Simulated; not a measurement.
Some atoms of an NVE trajectory of MoSi2 (C11b type), cell Si36Mo18, begun in the crystal structure [in the run: it stayed crystalline; mean temperature 1747 K (target 1720 K); density 5.91 g/cm³, volume +6 % from the start crystal's; under uneven stress (diagonal components 1.3 GPa apart)]; time step 2.0 fs, velocity Verlet. Computed with PBE (plane waves, PAW). On the run's last frame a denser k-mesh moved the forces by 0.032 eV/Å rms, the static pressure by 0.08 GPa and the free energy by 1 meV/atom, which is about how far such values are converged.

```json
[
 {"atom": "Mo5", "mass (u)": "95.950", "x y z (Å)": "0.42990 -0.45867 -0.51195", "v (Å/fs)": "0.002665 -0.003078 0.001216", "F (eV/Å)": "-2.4813 -0.3418 -1.8600"},
 {"atom": "Si15", "mass (u)": "28.085", "x y z (Å)": "0.25285 6.07606 4.66885", "v (Å/fs)": "-0.004816 0.008652 -0.001114", "F (eV/Å)": "0.1461 -0.1303 0.3368"},
 {"atom": "Mo24", "mass (u)": "95.950", "x y z (Å)": "5.31032 1.18909 3.40774", "v (Å/fs)": "0.003299 -0.000228 0.004760", "F (eV/Å)": "-1.7196 -1.1166 -2.6176"},
 {"atom": "Mo29", "mass (u)": "95.950", "x y z (Å)": "3.66854 2.86840 -0.72558", "v (Å/fs)": "0.002820 0.004739 0.004383", "F (eV/Å)": "-0.8222 -0.5269 0.5458"},
 {"atom": "Si31", "mass (u)": "28.085", "x y z (Å)": "4.93664 7.49079 0.43664", "v (Å/fs)": "0.001161 -0.009875 0.011806", "F (eV/Å)": "1.4175 1.0048 1.8709"},
 {"atom": "Si39", "mass (u)": "28.085", "x y z (Å)": "6.81397 -0.45531 4.79557", "v (Å/fs)": "-0.009694 -0.011608 -0.015243", "F (eV/Å)": "1.0629 0.1567 -2.4763"},
 {"atom": "Mo48", "mass (u)": "95.950", "x y z (Å)": "8.44824 4.55416 3.41064", "v (Å/fs)": "-0.003759 0.000949 -0.005222", "F (eV/Å)": "0.0746 -0.4437 -1.1096"},
 {"atom": "Mo54", "mass (u)": "95.950", "x y z (Å)": "8.45654 7.73832 3.56430", "v (Å/fs)": "0.006674 0.001687 0.006353", "F (eV/Å)": "-1.6446 -1.6758 -2.9592"}
]
```

### Question
Give their positions one step later.

### Answer
x' = x + vΔt + FΔt²/(2m), with 1 eV/(Å·u) = 0.0096485 Å/fs².
```tsv
atom	x' y' z' (Å)
Mo5	0.43473 -0.46489 -0.50989
Si15	0.24331 6.09327 4.66686
Mo24	5.31657 1.18841 3.41673
Mo29	3.67402 2.87777 -0.71670
Si31	4.93993 7.47173 0.46154
Si39	6.79532 -0.47842 4.76338
Mo48	8.44073 4.55597 3.39998
Mo54	8.46956 7.74136 3.57641
```
